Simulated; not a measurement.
Formation energies carbides, borides, silicides and germanides: r2SCAN from PBE

Each is the energy of the compound less that of its elements in their usual solids (graphite, black P, α-B, solid Br, I and Hg) or diatomic gases, per atom. Values in eV/atom. Rows that turn metallic or change their spin order or moment between the two levels are left out.

Plane-wave PAW calculations with the program, its default PAW set, cutoff 420 eV, 500 eV for r2SCAN. The structures are at rest with PBE+D3(BJ); other levels are single points on them. Neutral cells; Fermi-Dirac smearing of at most 0.10 eV in the solids, energies taken to zero width. The lattices are those relaxed with PBE+D3(BJ), so at other levels the solids can be strained, which adds to the spread. A dispersion term (D3(BJ), or D4 for r2SCAN) was computed beside these levels and is taken off wherever the name lacks it. No zero-point or thermal terms. Spin states are those reached from the starting moments, not proven ground states. † marks rows with a model cell or a structure that isn't matched here to a measured phase.
- A relaxation starts from a structure prepared with the learned potential CHGNet (row 1; row 3; row 4).
- A relaxation runs on a coarser mesh than the energies (row 1; row 3; row 4).

```tsv
system	spin state with PBE	PBE	r2SCAN
1. LiC24 (P31m) †	solids without spin	-0.01	-0.01
2. SiC2 (P4₂/mmc) †	solids without spin	0.42	0.39
3. LiC24 (P6/mmm) †	solids without spin	-0.01	-0.01
4. KC12 (Fmmm; hypothetical fulleride K3C36 of C36 cages, not intercalated graphite) †	solids without spin	0.46	0.49
5. Mo2GeC (P6₃/mmc) †	solids without spin	-0.09	-0.06
6. Ti3CuC2 (P6₃/mmc) †	solids without spin	-0.59	-0.67
7. NiC (rock salt) †	Ni: net moment 0.6 μB a cell	1.08	1.03
8. Nb2ZnC (P6₃/mmc) †	solids without spin	-0.40	___
```

What does a linear fit of the r2SCAN value to the PBE value predict for the withheld row, and how well does it hold?

With x = the PBE value and y = the r2SCAN value, the seven complete rows give Σx = 1.26, Σy = 1.16, Σx² = 1.9108, Σxy = 1.9025. The slope is b = (nΣxy − ΣxΣy)/(nΣx² − (Σx)²) = 1.006 and the intercept a = (Σy − bΣx)/n = -0.015 eV/atom. The fitted rows themselves scatter about the line by 0.04 eV/atom (root mean square; median size 0.04), most for row 6 (-0.06). For row 8, x = -0.40 gives y = -0.015 + (1.006) × (-0.40) = -0.42 eV/atom. The run itself gives -0.43 eV/atom, so the line misses by 0.01 eV/atom.
